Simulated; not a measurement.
Consider TaTlO₃ in the cubic perovskite structure (space group Pm-3m, No. 221; a = 4.0336 Å; a cell from a computed database, its experimental status unchecked).

Modification: the cell is scaled by 1.0042 in all directions, atoms relaxed at fixed cell.

Levels (PAW): PBEsol (420 eV, scalar-relativistic without spin-orbit coupling); r2SCAN (500 eV, no spin-orbit coupling); HSE06 (420 eV, without spin-orbit coupling).

One geometry, relaxed with PBEsol, under each level:

```tsv
level	band gap	lowest conduction level above the VBM at special points	pressure
PBEsol	0.64 eV	X 0.64 eV; Γ 0.66 eV; M 3.23 eV; R 4.44 eV	-2.52 GPa
r2SCAN	0.94 eV	X 0.94 eV; Γ 0.97 eV; M 3.49 eV; R 4.71 eV	-0.94 GPa
HSE06	1.47 eV	X 1.47 eV; Γ 1.49 eV; M 4.24 eV	–
```

Single points use the geometry relaxed with PBEsol. Their cutoffs differ, which shifts pressures a little. HSE06 was sampled on its mesh, a few special points and the semilocal edge points, so its gap is an upper bound. Spin-orbit coupling, missing from the scalar runs, can matter with Ta and Tl. The cells carry an imposed strain or load. No phonon test of stability was made. Many cubic perovskites are stable only at high temperature; tilts and polar distortions were not tested.
